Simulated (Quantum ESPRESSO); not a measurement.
# Short convergence ladders for PdIn (P4mm, 2 atoms in the cell)

```
PdIn
1.0
    3.25975     0.00000     0.00000
    0.00000     3.25975     0.00000
    0.00000     0.00000     3.25975
In Pd
1 1
Cartesian
  1.62987   1.62987   1.67988
  0.00000   0.00000   0.00000
```

Base method: PBE, GBRV 1.5 ultrasoft (PBE) pseudopotentials (plane waves; Quantum ESPRESSO).

Base settings: ecutwfc = 40 Ry; ecutrho = 320 Ry; occupations = smearing; smearing = gaussian; degauss = 0.0073499 Ry; potentials = {In: in_pbe_v1.4.uspp.F.UPF, Pd: pd_pbe_v1.4.uspp.F.UPF}; K_POINTS = automatic 7 7 7 0 0 0; conv_thr = 1e-10 Ry; mixing_beta = 0.7.

The count of work is k-points × plane waves × bands × iterations; it is no time. Core times come from one kind of shared machine, to one figure; runs under 30 s give none.

**The k-point mesh at a smearing width of 0.02 eV**

In this ladder: degauss = 0.00147 Ry.

Only quantities that move along the ladder and can be compared are tabulated.

| K_POINTS | free energy less the last step's (meV/atom) | pressure (GPa) | largest difference of a force vector from the last step's (eV/Å) | count of work / last | core time / last (rough) |
|---|---|---|---|---|---|
| automatic 4 4 4 0 0 0 | 8.42 | 4.34 | 0.016 | 0.017 | – |
| automatic 5 5 5 0 0 0 | 3.57 | 4.95 | 0.000 | 0.015 | – |
| automatic 6 6 6 0 0 0 | 14.45 | 4.47 | 0.002 | 0.037 | – |
| automatic 9 9 9 0 0 0 | 5.07 | 4.19 | 0.001 | 0.063 | – |
| automatic 13 13 13 0 0 0 | 1.10 | 4.12 | 0.000 | 0.18 | 0.2 |
| automatic 20 20 20 0 0 0 | -0.15 | 4.10 | 0.001 | 0.67 | 0.7 |
| automatic 24 24 24 0 0 0 | 0.00 | 4.13 | 0.000 | 1.0 | 1 |

Coarsest K_POINTS that holds the forces within 0.01 eV/Å of the last step, with all finer ones: automatic 5 5 5 0 0 0, at 0.015 of the last step's count of work; the step before is off by 0.016 eV/Å.

Coarsest K_POINTS that holds the pressure within 0.1 GPa of the last step, with all finer ones: automatic 9 9 9 0 0 0, at 0.063 of the last step's count of work; the step before is off by 0.34 GPa.

Coarsest K_POINTS that holds the free energy within 0.5 meV/atom of the last step, with all finer ones: automatic 20 20 20 0 0 0; the step before is off by 1.1 meV/atom.

**The width of Gaussian smearing**

In this ladder: K_POINTS = automatic 12 12 12 0 0 0.

Narrow widths need finer meshes than wide ones, so the last steps can hold mesh noise.

Only quantities that move along the ladder and can be compared are tabulated; pressure and forces are left out, as mesh noise rules them at narrow widths.

| degauss | free energy less the last step's (meV/atom) | energy extrapolated to zero width less the last step's (meV/atom) |
|---|---|---|
| 0.073499 Ry | -85.21 | -1.29 |
| 0.036749 Ry | -21.48 | -0.70 |
| 0.02205 Ry | -7.32 | 0.16 |
| 0.0073499 Ry | 0.00 | 0.00 |

Widest degauss that holds the free energy within 5 meV/atom: not settled: the last two steps still differ by 7.3 meV/atom, over half the tolerance, so the ladder does not show it.

Widest degauss that holds the energy extrapolated to zero width within 1 meV/atom of the last step, with all finer ones: 0.036749 Ry; the step before is off by 1.3 meV/atom.

The extrapolation to zero width removes most of the smearing's effect on the energy.

**The SCF threshold**

The mesh stays at the base's, so the ladder's end is converged at best in this setting alone.

Only quantities that move along the ladder and can be compared are tabulated.

| conv_thr | free energy less the last step's (meV/atom) | largest difference of a force vector from the last step's (eV/Å) | count of work / last |
|---|---|---|---|
| 0.0073 Ry | 4.04 | 0.026 | 0.38 |
| 7.3e-05 Ry | 0.13 | 0.012 | 0.54 |
| 7.3e-07 Ry | 0.00 | 0.006 | 0.62 |
| 7.3e-09 Ry | 0.00 | 0.000 | 0.77 |
| 1e-10 Ry | 0.00 | 0.000 | 0.85 |
| 7.3e-14 Ry | 0.00 | 0.000 | 1.0 |

Coarsest conv_thr that holds the forces within 0.01 eV/Å of the last step, with all finer ones: 7.3e-07 Ry; the step before is off by 0.012 eV/Å.

Coarsest conv_thr that holds the free energy within 1 meV/atom of the last step, with all finer ones: 7.3e-05 Ry; the step before is off by 4.0 meV/atom.

On the base run: the starting cell has typed, rounded lattice constants, without a prior relaxation at this level. Its lattice was rescaled by up to half a per cent. One atom was moved a little off its site on purpose. Spin polarisation is off. In the base run, with a pressure of about 4 GPa the cell is away from its equilibrium volume at this level.

Left out of this page: 2 runs of the series outside the window shown, repeating another row's setting, or not comparable.
